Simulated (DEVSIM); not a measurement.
System: TiN/La2O3/p-GaAs capacitor, at 300 K.

Layer 1 from the left is La2O3, thickness (nm) 13.0. Layer 2 from the left is GaAs, thickness (nm) 3500, Na (cm⁻³) 3.3e16.

Metal gate on the left, work function 4.7 eV. Fixed charge at the semiconductor interface 1.2e12 cm⁻² (in units of +e); interface traps 1e11 cm⁻² eV⁻¹, uniform in energy, neutral level at 0.7 of the gap above the valence band.

Constants are typed, rounded textbook-type inputs, not results; the design itself was drawn at random and stands for no fabricated device. Values at 300 K.

La2O3: gap (eV) 5.8, affinity (eV) 1.8, permittivity 27. GaAs: gap (eV) 1.424, affinity (eV) 4.07, permittivity 12.9, Nc (cm⁻³) 4.7e17, Nv (cm⁻³) 9e18.

Model (solved in DEVSIM): 1D Poisson equation in equilibrium, Boltzmann statistics, complete ionisation; no quantum confinement or tunnelling. Metal contacts follow the ideal Schottky-Mott rule: no Fermi-level pinning, no interface dipoles.

### Question
What does the simulation give for the flat-band voltage, the threshold voltage (band bending 2φF)?

### Answer
flat-band voltage -0.76 V; threshold voltage (band bending 2φF) 0.53 V.
